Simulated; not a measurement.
**Effect of tensor shear ε_xy = +0.86 % on TlBr**

Base system: TlBr in the CsCl type structure (space group Pm-3m, No. 221; a = 3.840 Å). Axes: x, y, z lie along the cube axes.

Perturbation: tensor shear ε_xy = +0.86 % (engineering shear γ = 0.0172), atoms relaxed at fixed cell.

Method: Kohn–Sham DFT with the LDA functional, run with PAW and 420 eV plane waves, without spin-orbit coupling. k-mesh 9×9×9 (Γ-centred); smearing 0.05 eV (Fermi–Dirac).

* **Volume per atom**: 28.30 Å³ (base 28.30 Å³)
* **Space group**: Cmmm (No. 65) (base Pm-3m (No. 221))
* **Shortest interatomic distance**: 330.6 pm (base 332.5 pm)
* **Energy relative to the base (free energy F)**: +0.4 meV/atom
* **Pressure (mean of the normal stresses, compression positive)**: 0.01 GPa (base -0.01 GPa)
* **Band gap**: 1.36 eV (base 1.37 eV)
* **Gap character**: direct at S (base direct at X)
* **Electron mass**: 0.12 mₑ along k, 0.19 mₑ across (at S, the base's X) (base 0.12 mₑ along k, 0.19 mₑ across (at X))
* **Hole mass**: 0.16 mₑ along k, 0.39 mₑ across (at S, the base's X) (base 0.16 mₑ along k, 0.39 mₑ across (at X))
* **Valley order (the lowest conduction-band minima on the path, energy above the VBM, named in the base's zone)**: X along [100] 1.36 eV; X along [001] 1.36 eV; R along [111] 1.43 eV (base X along ⟨100⟩ 1.37 eV; R along ⟨111⟩ 1.49 eV)
* **Stress (xx, yy, zz, yz, xz, xy; compression positive)**: (0.01, 0.01, 0.01, 0.00, 0.00, -0.23) GPa

With Tl present, leaving out spin-orbit coupling can change the band edges. The cells carry an imposed strain or load. Effective masses come from finite differences of ±0.01 Å⁻¹. Along k means along the line from Γ to the band edge. Stability against distortions was not tested. k-point labels follow each cell's own Brillouin zone.
